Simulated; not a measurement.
BeTe, element substitutions

Take BeTe in the zinc blende structure (space group F-43m, No. 216) as the base.

Space group F-43m (No. 216); a = 5.6044 Å, b = 5.6044 Å, c = 5.6044 Å, α = 90.00°, β = 90.00°, γ = 90.00°

```json
[
 {"atom": "Te", "site": "4c", "symmetry": "-43m", "x": "0.2500", "y": "0.2500", "z": "0.2500"},
 {"atom": "Be", "site": "4a", "symmetry": "-43m", "x": "0.0000", "y": "0.0000", "z": "0.0000"}
]
```
(The calculation used a cell of 2 atoms; values per cell refer to that cell.)

Each row replaces one element on all its sites; cell and atoms are relaxed.

All numbers come from PBEsol (plane waves to 420 eV, PAW, spin-orbit coupling left out).

Candidates:
(a) Te → Sb
(b) Be → Mg
(c) Be → Hg
(d) Be → Sr

Base values:

* **Volume per atom**: 22.00 Å³

### Question
Order them by volume per atom, highest first.

### Answer
(d) Be → Sr (49.85 Å³), (c) Be → Hg (34.48 Å³), (b) Be → Mg (33.36 Å³), (a) Te → Sb (21.56 Å³)

No phonon test of stability was made. As relaxed here, BeSb and SrTe are hypothetical phases, not in the database extracts checked. All final runs are without spin polarisation. An odd electron count without spin: BeSb.

The program is a quantum-chemistry and plane-wave code.
